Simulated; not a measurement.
A structure of (Ru,Mo) alloy cell MoRu (hexagonal close-packed start) off equilibrium:

```
CELL_PARAMETERS angstrom
      0.00000    -5.00435    -4.49844
      0.00000     5.00435    -4.49844
      5.32200     0.00000     4.49844
ATOMIC_POSITIONS crystal
  Mo 0.56062 0.43873 0.24936
  Mo 0.18627 0.56438 0.00064
  Mo 0.68627 0.06438 0.00064
  Ru 0.32418 0.17127 0.74545
  Ru 0.45372 0.80082 0.50455
  Ru 0.95372 0.30082 0.50455
  Mo 0.06062 0.93873 0.24936
  Ru 0.82418 0.67127 0.74545
  Mo 0.56438 0.18627 0.50064
  Ru 0.17127 0.32418 0.24545
  Ru 0.67127 0.82418 0.24545
  Ru 0.30082 0.95373 0.00455
  Mo 0.43873 0.56062 0.74936
  Mo 0.93873 0.06062 0.74936
  Mo 0.06438 0.68627 0.50064
  Ru 0.80082 0.45373 0.00455
```

These are r2SCAN (plane waves to 500 eV, PAW) values and carry that method's errors. No spin–orbit coupling; the runs are not spin-polarised. Its k-point mesh 6×6×6, Fermi–Dirac width 0.05 eV.

Q: What forces act on the atoms (eV/Å, in the order given), and what is the pressure?

A: 
| atom | Fx | Fy | Fz |
|---|---|---|---|
| Mo1 | 0.497 | -0.323 | 0.000 |
| Mo2 | -0.497 | -0.323 | 0.000 |
| Mo3 | -0.497 | -0.323 | 0.000 |
| Ru4 | -0.088 | -0.344 | 0.000 |
| Ru5 | 0.088 | -0.344 | 0.000 |
| Ru6 | 0.088 | -0.344 | 0.000 |
| Mo7 | 0.497 | -0.323 | 0.000 |
| Ru8 | -0.088 | -0.344 | 0.000 |
| Mo9 | -0.497 | 0.323 | 0.000 |
| Ru10 | -0.088 | 0.344 | 0.000 |
| Ru11 | -0.088 | 0.344 | 0.000 |
| Ru12 | 0.088 | 0.344 | 0.000 |
| Mo13 | 0.497 | 0.323 | 0.000 |
| Mo14 | 0.497 | 0.323 | 0.000 |
| Mo15 | -0.497 | 0.323 | 0.000 |
| Ru16 | 0.088 | 0.344 | 0.000 |

Pressure: -5.95 GPa.
